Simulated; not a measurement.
**(GaSb)7/(ZnS)7 zinc blende (110) superlattice on Ge (the substrate's cell is 0.3 % off cubic on its mesh, so the two in-plane strains differ)**

A (110) superlattice of 7 layers of GaSb and 7 of ZnS (both in the zinc blende type), in-plane lattice that of Ge; the cell holds Ga7Sb7Zn7S7; the substrate's cell, relaxed on its own mesh, departs from cubic by 0.3 %.

Calculation: PBE (plane waves to 420 eV, PAW). Spin–orbit coupling is left out; with elements this heavy it can move edges by tenths of an eV. Its k-point mesh 8×6×1, Fermi–Dirac width 0.01 eV.

- period: 29.25 Å
- in-plane lattice vector: 4.078 Å
- strain of bulk GaSb held on this lattice, in plane and along the normal: -7.21 and -7.47 %, then +6.37 %
- strain of bulk ZnS held on this lattice, in plane and along the normal: +5.93 and +5.64 %, then -3.21 %
- PBE gap of the superlattice over the mesh and listed points off it: closed, bands overlapping by 0.2 eV

```
CELL_PARAMETERS angstrom
      4.07765     0.00000     0.00000
      0.00000     5.75065     0.00000
      0.00000     0.00000    29.24980
ATOMIC_POSITIONS crystal
  Ga 0.00000 0.97245 0.99943
  Sb 0.50000 0.25045 0.99980
  Ga 0.50000 0.45710 0.08014
  Sb 0.00000 0.73564 0.07823
  Ga 0.00000 0.96018 0.15800
  Sb 0.50000 0.23596 0.15927
  Ga 0.50000 0.46260 0.23811
  Sb 0.00000 0.73793 0.23811
  Ga 0.00000 0.96018 0.31822
  Sb 0.50000 0.23596 0.31694
  Ga 0.50000 0.45710 0.39608
  Sb 0.00000 0.73564 0.39798
  Ga 0.00000 0.97245 0.47679
  Sb 0.50000 0.25045 0.47641
  Zn 0.50000 0.52843 0.54764
  S  0.00000 0.76209 0.54780
  Zn 0.00000 0.03332 0.61071
  S  0.50000 0.26780 0.61128
  Zn 0.50000 0.52934 0.67470
  S  0.00000 0.76880 0.67407
  Zn 0.00000 0.02814 0.73811
  S  0.50000 0.26820 0.73811
  Zn 0.50000 0.52934 0.80152
  S  0.00000 0.76880 0.80214
  Zn 0.00000 0.03332 0.86550
  S  0.50000 0.26780 0.86494
  Zn 0.50000 0.52843 0.92858
  S  0.00000 0.76209 0.92842
```
